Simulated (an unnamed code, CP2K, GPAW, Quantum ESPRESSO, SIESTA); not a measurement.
# AlCr2C (P6_3/mmc, 8 atoms in the cell) computed with different codes at matched settings

Self-consistent single point.

```xyz
8
Lattice="2.7827 0.0000 0.0000 -1.3914 2.4099 0.0000 0.0000 0.0000 12.4123" Properties=species:S:1:pos:R:3 pbc="T T T"
Al     1.3914     0.8033     3.1031
Al     0.0000     1.6066     9.3093
Cr     0.0000     1.6066     5.1504
Cr     1.3914     0.8033     7.2620
Cr     1.3914     0.8033    11.3566
Cr     0.0000     1.6066     1.0558
C      0.0000     0.0000     6.2062
C      0.0000     0.0000     0.0000
```

Shared settings, as the unnamed code writes them: kpoints.mp_grid.grid = 9 9 2; scf.occupations.method = fermi_dirac; scf.occupations.width = 0.136 eV. Potentials and cutoffs stand in the table.

```tsv
code	model	pressure (GPa)	largest force (eV/Å)	cutoff
unnamed code	LDA (PW92), PAW files made with PBE	2.73	0.055	default
CP2K	LDA (Pade form), GPW, DZVP-MOLOPT-SR-GTH basis, GTH-PADE potentials (GTH_POTENTIALS)	2.02	0.130	grid 600 Ry
Quantum ESPRESSO	LDA (PZ), GBRV 1.5 ultrasoft (LDA) pseudopotentials	3.43	0.097	50 Ry
SIESTA	LDA PW92, numerical atomic orbitals DZP, PseudoDojo LDA standard norm-conserving potentials (rewritten from UPF to PSML)	2.98	0.198	grid 400 Ry
GPAW	LDA (Perdew-Wang 92), GPAW PAW datasets LDA (gpaw-data 1.0.1)	–	0.217	950 eV
```

A dash marks a value that a program does not give, or that is left out as unsure.

On the unnamed code's run: spin polarisation is off.

The spread over the programs that give each value: pressure within 1.41 GPa; largest force within 0.162 eV/Å.

CP2K and SIESTA use small atom-centred bases, whose incompleteness enters pressures, forces and empty levels differently from a plane-wave cutoff. The unnamed code's pressure is given at a fixed set of plane waves, as the other plane-wave codes print theirs; with its correction for the finite basis it is 2.88 GPa. The pressure of GPAW is left out: its cutoff lies under the one at which its stress was checked. GPAW's run treats 38 electrons explicitly and the others 70, since its Cr dataset keeps the 3s and 3p shells frozen in the core; its forces are thus not a like-for-like comparison. The same LDA comes in different parametrisations, which differ slightly. In the pressure, CP2K (by 1.06) lies more than 1 GPa from the median of the plane-wave programs. In the force vectors, SIESTA (by 0.102) and GPAW (by 0.121) lie more than 0.08 eV/Å from the median of the plane-wave programs.

The starting cell comes from a database of computed structures (which also holds hypothetical and non-ambient phases and stackings), without a prior relaxation at this level. Its lattice was rescaled by a random factor within 2.5 % of one.

Left out of this page: FLEUR (not drawn, or without a comparable value).

Keys are those of the unnamed code.
